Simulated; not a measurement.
Consider Pt in the fcc (Cu type) structure (space group Fm-3m, No. 225; a = 3.9721 Å; relaxed with 0.1 eV smearing). Axes: x, y, z lie along the cube axes.

All numbers come from PBE (plane waves to 420 eV, PAW, no SOC).

Base values:

- Shortest interatomic distance = 280.9 pm
- Band gap = zero

Perturbation: tensor shear ε_xy = +1.43 % (engineering shear γ = 0.0286); the atoms relax in the strained cell.

**Question.** What does the calculation give for the energy relative to the base after the change?

**Answer.** The energy grows by 2.9 meV/atom.

**Question.** What happens to the stress?

**Answer.** The stress (xx, yy, zz, yz, xz, xy; compression positive) comes out as (0.4, 0.4, -0.2, 0.0, 0.0, -2.1) GPa.

**Question.** Estimate the effect on the shortest interatomic distance.

**Answer.** The shortest interatomic distance drops by 4.0 pm (280.9 pm → 276.9 pm).

**Question.** Estimate the effect on the band gap.

**Answer.** The band gap stays zero.

Stability against distortions was not tested. The final runs are not spin-polarised.

The program is a first-principles code.
